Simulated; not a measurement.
## PbTe, response to strain

Start from PbTe in the rock salt structure (space group Fm-3m, No. 225).

```yaml
crystal:
  lattice:
    - [0.00000, 3.18980, 3.18980]
    - [3.18980, 0.00000, 3.18980]
    - [3.18980, 3.18980, 0.00000]
  atoms:
    - { symbol: Te, position: [0.50000, 0.50000, 0.50000] }
    - { symbol: Pb, position: [0.00000, 0.00000, 0.00000] }
```

Cartesian axes are those of the cell as printed.

Strains are applied to the cell and any free atomic positions relax; under biaxial strain the out-of-plane vector relaxes too.

Computed with plane-wave PAW DFT at the LDA level (unnamed code 420 eV), scalar-relativistic without spin-orbit coupling.

Candidates:
(a) biaxial strain −0.83 %, plane normal [111], relaxed out of plane
(b) biaxial strain −1.25 %, plane normal [111], relaxed out of plane
(c) biaxial strain +0.42 %, plane normal [111], relaxed out of plane

Question: Order them by out-of-plane strain, lowest first.

Answer: (c) biaxial strain +0.42 %, plane normal [111], relaxed out of plane (-0.46 %), (a) biaxial strain −0.83 %, plane normal [111], relaxed out of plane (+0.91 %), (b) biaxial strain −1.25 %, plane normal [111], relaxed out of plane (+1.37 %)

Stability against distortions was not tested.
